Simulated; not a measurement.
The reference is SiC (space group P6_3mc, No. 186).

```yaml
crystal:
  lattice:
    - [3.09412, 0.00000, 0.00000]
    - [-1.54706, 2.67959, 0.00000]
    - [0.00000, 0.00000, 10.12917]
  atoms:
    - { symbol: Si, position: [0.00000, 0.00000, 0.00031] }
    - { symbol: Si, position: [0.00000, 0.00000, 0.50031] }
    - { symbol: Si, position: [0.66667, 0.33333, 0.75025] }
    - { symbol: Si, position: [0.33333, 0.66667, 0.25025] }
    - { symbol: C, position: [0.00000, 0.00000, 0.81285] }
    - { symbol: C, position: [0.00000, 0.00000, 0.31285] }
    - { symbol: C, position: [0.66667, 0.33333, 0.56221] }
    - { symbol: C, position: [0.33333, 0.66667, 0.06221] }
```

Level of theory: PBE, spin-orbit coupling left out, earlier PAW set.

Base values:

- Electron mass: 0.28, 0.31, 0.57 mₑ (at M)
- Pressure: 0.00 GPa
- Smallest direct gap: 3.34 eV

One thing is altered: the cell is scaled by 0.9948 in all directions; the atoms relax in the strained cell.

Task: What happens to the electron mass?

Result: The electron mass (principal values) becomes 0.28, 0.31, 0.56 mₑ (at M) (base: 0.28, 0.31, 0.57 mₑ (at M)).

Task: What does the calculation give for the mean deformation potential ΔEg/Δln V of the indirect gap (Γ to M) over this change?

Result: The mean deformation potential ΔEg/Δln V of the indirect gap comes out as -0.2 eV.

Task: What does the calculation give for the pressure after the change?

Result: The pressure (mean of the normal stresses, compression positive) goes from zero to 3.44 GPa.

Task: How does this affect the smallest direct gap?

Result: The smallest direct gap stays essentially unchanged (3.35 eV, against 3.34 eV in the base).

Effective masses come from finite differences of ±0.01 Å⁻¹. No phonon test of stability was made.
